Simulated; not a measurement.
Bond-angle distributions (per cent of the angles at each element, bins of 10°) of a relaxed model of amorphous La$_{12}$Al$_{12}$O$_{36}$ at 5.08 g/cm³. Computed with PBE, scalar-relativistic without spin-orbit coupling (plane waves to 420 eV, PAW).

The cell was made by melting and quenching with the CHGNet potential and then relaxed with DFT. O atoms were pushed apart under 1.9 Å during the dynamics, to hinder bonds among them. The hot cell started wider than the set density and was brought back towards it in steps. It is the lowest in DFT energy of 2 quenches. It is a model cell: composition and starting density were chosen by hand, and all elements were melted together. No dispersion term was used. A short ab initio anneal came between quench and relaxation. Its density started from a set value of 5.46 and ended at 5.08 g/cm³. The simulated quench (nominally 410 K/ps over its main leg) is rapid and tends to freeze in more defects than a deposited or slowly cooled glass has. One small periodic cell is one sample of the glass; other quenches scatter about these values. The volume was free in the relaxation, at fixed shape. Stress components on the final sampling reach 1.7 GPa.

Neighbours within La-La 3.96 Å, La-Al 3.31 Å, La-O 3.50 Å, Al-Al 2.66 Å, Al-O 2.30 Å, O-O 1.58 Å count as bonded. Two cations that share two anions don't count as bonded, nor two that share one unless they lie closer than La-La 3.85 Å, La-Al 3.22 Å, Al-Al 2.59 Å.

```tsv
angle (°)	at La	at Al	at O
50-60	7	0	0
60-70	16	0	1
70-80	14	2	6
80-90	11	8	16
90-100	6	20	24
100-110	4	29	15
110-120	11	27	12
120-130	9	6	9
130-140	6	1	6
140-150	6	1	3
150-160	5	4	4
160-170	2	1	2
170-180	1	0	1
```

They go with these counts of neighbours within the cut-offs, cation contacts included: La mean 8.5, most often 10; Al mean 4.2, most often 4; O mean 4.2, most often 4.
